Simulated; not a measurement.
BeS, carrier doping

Take BeS in the zinc blende structure (space group F-43m, No. 216; a = 4.8760 Å) as the base.

Carriers are added at fixed cell with a uniform background; the Fermi–Dirac width is that of 300 K.

Levels (PAW): PBE (420 eV, without spin-orbit coupling); r2SCAN (500 eV, without spin-orbit coupling).

The base cell above is that of PBE; each level relaxes its own structures.

Notes on the quantities. Fermi level from band edge: Fermi level relative to the doped band's edge (positive inside the band; to 0.05 eV).

| case | Fermi level from band edge, PBE | Fermi level from band edge, r2SCAN |
|---|---|---|
| electrons 5.0×10^20 cm⁻³ | +0.25 eV | +0.25 eV |
| electrons 7.0×10^20 cm⁻³ | +0.30 eV | [?] |
| electrons 1.5×10^21 cm⁻³ | +0.50 eV | [?] |
| electrons 2.0×10^22 cm⁻³ | +2.00 eV | +2.05 eV |
| holes 5.0×10^20 cm⁻³ | +0.10 eV | [?] |
| holes 7.0×10^20 cm⁻³ | +0.10 eV | +0.10 eV |
| holes 1.5×10^21 cm⁻³ | +0.20 eV | [?] |
| holes 2.0×10^22 cm⁻³ | +0.90 eV | +0.95 eV |

Task: Complete the table.

Result: 
- electrons 7.0×10^20 cm⁻³, Fermi level from band edge, r2SCAN: +0.30 eV
- electrons 1.5×10^21 cm⁻³, Fermi level from band edge, r2SCAN: +0.50 eV
- holes 5.0×10^20 cm⁻³, Fermi level from band edge, r2SCAN: +0.10 eV
- holes 1.5×10^21 cm⁻³, Fermi level from band edge, r2SCAN: +0.20 eV

The two levels differ by at most about 0.05 eV. They put the cases in the same order.

Charged cell with a jellium background: band edges are those of the host's band count, energies are not comparable with the neutral cell, and many-body gap narrowing is missing. Stability against distortions was not tested.
